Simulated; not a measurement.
This concerns the formation energy of CdS (wurtzite, P6₃mc) from the elements. Reaction: S (Fddd) + Cd (hcp) → CdS (wurtzite). Negative: the products are lower in energy. The value is per atom of the solid.

CdS (wurtzite, P6₃mc), 4 atoms in the cell, strained: lattice held at the given values, k-point mesh 8×8×5 on the run's own vectors.
```
CELL_PARAMETERS angstrom
      4.16884     0.00000     0.00000
     -2.08442     3.61032     0.00000
      0.00000     0.00000     6.77962
ATOMIC_POSITIONS crystal
  Cd 0.66667 0.33333 0.50022
  Cd 0.33333 0.66667 0.00022
  S  0.66667 0.33333 0.87678
  S  0.33333 0.66667 0.37678
```

S (Fddd), 32 atoms in the cell, k-point mesh 4×4×4 on the run's own vectors. Conventional cell: a = 10.3249 Å, b = 12.6972 Å, c = 24.3792 Å, α = β = γ = 90.00°.

Cd (hcp, P6₃/mmc), 2 atoms in the cell, k-point mesh 24×24×10 on the run's own vectors. Conventional cell: a = 2.984 Å, b = 2.984 Å, c = 5.538 Å, α = 90.00°, β = 90.00°, γ = 120.00°.

All numbers come from an electronic-structure code, plane waves with PAW, its PAW set soft_1, cutoff 420 eV. The structures are at rest with PBE+D3(BJ), within the held lattices; other levels are single points on them. HSE06 runs on coarser k-point meshes, mended by the PBE difference between the two meshes. Some cells are metallic or hold partly filled levels, where a hybrid on a coarse mesh is less sure. Neutral cells; Fermi-Dirac smearing of at most 0.10 eV in the solids, energies taken to zero width. The lattices are those relaxed with PBE+D3(BJ) or held as stated, so at other levels the solids can be strained, which adds to the spread. Larger cells are relaxed from a start prepared with the learned potential CHGNet, on a coarser mesh till forces fall under 0.03 eV/Å, which some starts already meet. A dispersion term (D3(BJ), or D4 for r2SCAN) was computed beside these levels and is taken off wherever the name lacks it. Space groups of crystals are read within 0.01 Å. Static lattices, no vibrational contributions. Cells are local rest points, mostly with their start's symmetry.

Q: What value does PBE+D3(BJ) give?

A: -0.64 eV/atom, for S (Fddd) + Cd (hcp) → CdS (wurtzite).

Q: How does the value move with the functional?

A: 
```
Method  value (eV/atom)  less PBE+D3(BJ)
------  ---------------  ---------------
HSE06             -0.80            -0.16
```

The levels shown span 0.16 eV/atom, from HSE06 (-0.80) to PBE+D3(BJ) (-0.64).
